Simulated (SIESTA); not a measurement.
## Input and output of a self-consistent single point for PtTe₂ (P-3m1, 3 atoms in the cell) (SIESTA)

Level of theory: GGA PBE, numerical atomic orbitals DZP, PseudoDojo PBE standard norm-conserving potentials (rewritten from UPF to PSML) run with SIESTA 5.4.2.

The input file:

```
# files in the folder: Te.psml Pt.psml (PseudoDojo PBE standard)
SystemName  PtTe2
SystemLabel siesta

NumberOfAtoms                3
NumberOfSpecies              2
%block ChemicalSpeciesLabel
  1 52 Te
  2 78 Pt
%endblock ChemicalSpeciesLabel
LatticeConstant              1.0 Ang
%block LatticeVectors
     2.015000000   -3.490082380    0.000000000
     2.015000000    3.490082380    0.000000000
     0.000000000    0.000000000    5.220000000
%endblock LatticeVectors
AtomicCoordinatesFormat      Fractional
%block AtomicCoordinatesAndAtomicSpecies
     0.333333330    0.666666670    0.254000000  1
     0.666666670    0.333333330    0.746000000  1
     0.000000000    0.000000000    0.000000000  2
%endblock AtomicCoordinatesAndAtomicSpecies

XC.functional                GGA
XC.authors                   PBE
PAO.BasisSize                DZP
PAO.EnergyShift              0.005 Ry
MeshCutoff                   300 Ry
%block kgrid.MonkhorstPack
   10   0   0  0.0
    0  10   0  0.0
    0   0   7  0.0
%endblock kgrid.MonkhorstPack
OccupationFunction           MP
OccupationMPOrder            0
ElectronicTemperature        0.2 eV

MaxSCFIterations             150
SCF.Mixer.Method             Broyden
SCF.Mixer.Weight             0.2
SCF.Mixer.History            6
SCF.DM.Tolerance             1.0E-04
Diag.ParallelOverK           true
WriteForces                  true
```

Output (repeated stretches shortened):

```
reinit: Reading from file input.fdf

reinit: System Name: PtTe2
reinit: System Label: siesta

coor:   Atomic-coordinates input format  =     Fractional

siesta: Atomic coordinates (Bohr) and species
siesta:      3.80780   2.19843   2.50555  1        1
siesta:      3.80780  -2.19843   7.35882  1        2
siesta:      0.00000   0.00000   0.00000  2        3

siesta: System type = bulk

initatomlists: Number of atoms, orbitals, and projectors:      3    55    98

siesta: ******************** Simulation parameters ****************************
redata: Spin configuration                          = none
redata: Time-Reversal Symmetry                      = T
redata: Number of Atomic Species                    =        2
redata: Mesh Cutoff                                 =   300.0000 Ry
redata: Net charge of the system                    =     0.0000 |e|
redata: Min. number of SCF Iter                     =        0
redata: Max. number of SCF Iter                     =      150
redata: SCF convergence failure will abort job
redata: SCF mix quantity                            = Hamiltonian
redata: Mix DM or H after convergence               =   F
redata: Recompute H after scf cycle                 =   F
redata: Mix DM in first SCF step                    =   T
redata: No kicks to SCF
redata: DM Mixing Weight for Kicks                  =     0.5000
redata: Require Harris convergence for SCF          =   F
redata: Harris energy tolerance for SCF             =     0.000100 eV
redata: Require DM convergence for SCF              =   T
redata: DM tolerance for SCF                        =     0.000100
redata: Require EDM convergence for SCF             =   F
redata: EDM tolerance for SCF                       =     0.001000 eV
redata: Require H convergence for SCF               =   T
redata: Hamiltonian tolerance for SCF               =     0.001000 eV
redata: Require (free) Energy convergence for SCF   =   F
redata: (free) Energy tolerance for SCF             =     0.000100 eV
redata: Using DFT-D3 dispersion                     =   F
redata: Using Saved Data (generic)                  =   F
redata: Method of Calculation                       = Diagonalization
redata: Electronic Temperature                      =  2320.9036 K
redata: Number of TDED substeps                     =        3
redata: Dynamics option                             = Single-point calculation
redata: Save all siesta data in one NC              =   F
redata: ***********************************************************************

%block SCF.Mixers
  Broyden
%endblock SCF.Mixers

%block SCF.Mixer.Broyden
  # Mixing method
  method broyden

  # Mixing options
  weight 0.2000
  weight.linear 0.2000
  weight.prime 0.2000
  history 6
%endblock SCF.Mixer.Broyden

DM_history_depth set to one: no extrapolation allowed by default for geometry relaxation
Size of DM history Fstack: 1
Total number of electrons:    50.000000
Total ionic charge:    50.000000

* ProcessorY, Blocksize:    1  56

* Orbital distribution balance (max,min):    55    55

k-point displ. along   1 input, could be:     0.00    0.50
k-point displ. along   2 input, could be:     0.00    0.50
 Kpoints in:          400 . Kpoints trimmed:          360

siesta: k-grid: Number of k-points = 360
siesta: k-points from Monkhorst-Pack grid
siesta: k-cutoff (effective) =    18.270 Ang
siesta: k-point supercell and displacements
siesta: k-grid:    10     0     0      0.000
siesta: k-grid:     0    10     0      0.000
siesta: k-grid:     0     0     7      0.000

diag: Algorithm                                     = D&C
diag: Parallel over k                               =   F
diag: Use parallel 2D distribution                  =   F
diag: Parallel block-size                           = 56
diag: Parallel distribution                         =     1 x     1
diag: Used triangular part                          = Lower
diag: Absolute tolerance                            =  0.100E-15
diag: Orthogonalization factor                      =  0.100E-05
diag: Memory factor                                 =  1.0000

superc: Internal auxiliary supercell:     7 x     7 x     5  =     245
superc: Number of atoms, orbitals, and projectors:    735  13475  24010

                        Single-point calculation

superc: Internal auxiliary supercell:     7 x     7 x     5  =     245
superc: Number of atoms, orbitals, and projectors:    735  13475  24010

outcell: Unit cell vectors (Ang):
        2.015000   -3.490082    0.000000
        2.015000    3.490082    0.000000
        0.000000    0.000000    5.220000

outcell: Cell vector modules (Ang)   :    4.030000    4.030000    5.220000
outcell: Cell angles (23,13,12) (deg):     90.0000     90.0000    120.0000
outcell: Cell volume (Ang**3)        :     73.4195
new_DM -- step:     1
Initializing Density Matrix...

Attempting to read DM from file... Failed...
DM filled with atomic data:

InitMesh: MESH = 40 x 40 x 60 = 96000
InitMesh: Mesh cutoff (required, used) =   300.000   363.037 Ry

stepf: Methfessel-Paxton step function
       Using Hermite-Gauss polynomials of order  0

        iscf     Eharris(eV)        E_KS(eV)     FreeEng(eV)     dDmax    Ef(eV) dHmax(eV)
   scf:    1    -9212.855211    -9244.107521    -9244.112968  0.791441 -1.944408 20.632170
   scf:    2    -9255.917189    -9254.964519    -9254.991665  0.414411 -2.927663  1.957905
   scf:    3    -9255.136152    -9255.067636    -9255.094114  0.036912 -2.966516  1.323348
   scf:    4    -9255.160659    -9255.125563    -9255.151415  0.089819 -3.153371  0.170551
   scf:    5    -9255.124979    -9255.127196    -9255.153356  0.006112 -3.177534  0.197656
   scf:    6    -9255.128547    -9255.128285    -9255.154350  0.003718 -3.171097  0.004600
   scf:    7    -9255.128258    -9255.128275    -9255.154343  0.000488 -3.170116  0.019909
   scf:    8    -9255.128248    -9255.128268    -9255.154361  0.000670 -3.170671  0.003212
   scf:    9    -9255.128262    -9255.128265    -9255.154362  0.000106 -3.170493  0.000751
   scf:   10    -9255.128261    -9255.128263    -9255.154362  0.000047 -3.170442  0.000365

SCF Convergence by DM+H criterion
max |DM_out - DM_in|         :     0.0000467504
max |H_out - H_in|      (eV) :     0.0003646655
SCF cycle converged after 10 iterations

Using DM_out to compute the final energy and forces

siesta: E_KS(eV) =            -9255.1283

siesta: E_KS - E_eggbox =     -9255.1283

siesta: Atomic forces (eV/Ang):
     1    0.000000    0.000162    1.064146
     2   -0.000000   -0.000162   -1.064146
     3   -0.000000    0.000000   -0.000000
   Tot   -0.000000    0.000000   -0.000000
   Max    1.064146
   Res    0.501643    sqrt( Sum f_i^2 / 3N )
   Max    1.064146    constrained

Stress tensor Voigt[x,y,z,yz,xz,xy] (kbar):      -87.22      -88.11      -88.60       -0.01       -0.00        0.00
(Free)E + p*V (eV/cell)    -9251.1229
Target enthalpy (eV/cell)    -9255.1544

siesta: Program's energy decomposition (eV):
siesta: Ebs     =     -1557.489410
siesta: Eions   =     11099.842732
siesta: Ena     =      1055.047070
siesta: Ekin    =      4108.182005
siesta: Enl     =     -1382.242138
siesta: Eso     =         0.000000
siesta: Edftu   =         0.000000
siesta: DEna    =        46.801491
siesta: DUscf   =         1.179356
siesta: DUext   =         0.000000
siesta: Ex      =     -1868.712763
siesta: Ec      =      -115.540551
siesta: Exc     =     -1984.253315
siesta: Eharris =     -9255.128261
siesta: Etot    =     -9255.128263
siesta: FreeEng =     -9255.154362

siesta: Atomic forces (eV/Ang):
siesta:      1    0.000000    0.000162    1.064146
siesta:      2   -0.000000   -0.000162   -1.064146
siesta:      3   -0.000000    0.000000   -0.000000
siesta: ----------------------------------------
siesta:    Tot   -0.000000    0.000000   -0.000000

siesta: Stress tensor (static) (eV/Ang**3):
siesta:    -0.054438   -0.000000    0.000000
siesta:     0.000000   -0.054993   -0.000004
siesta:    -0.000000   -0.000004   -0.055299

siesta: Cell volume =         73.419467 Ang**3

siesta: Pressure (static):
siesta:                Solid            Molecule  Units
siesta:           0.00059805          0.00073317  Ry/Bohr**3
siesta:           0.05491022          0.06731658  eV/Ang**3
siesta:          87.97586463        107.85304517  kBar
```

The run converged in 10 iterations.

The starting cell has typed, rounded lattice constants, without a prior relaxation at this level. Spin polarisation is off. Values carry the incompleteness of an atom-centred basis. With a pressure of about 9 GPa the cell is away from its equilibrium volume at this level. Forces in this geometry exceed 1 eV/Å.

Cost on one core of a shared machine: roughly 40 s.
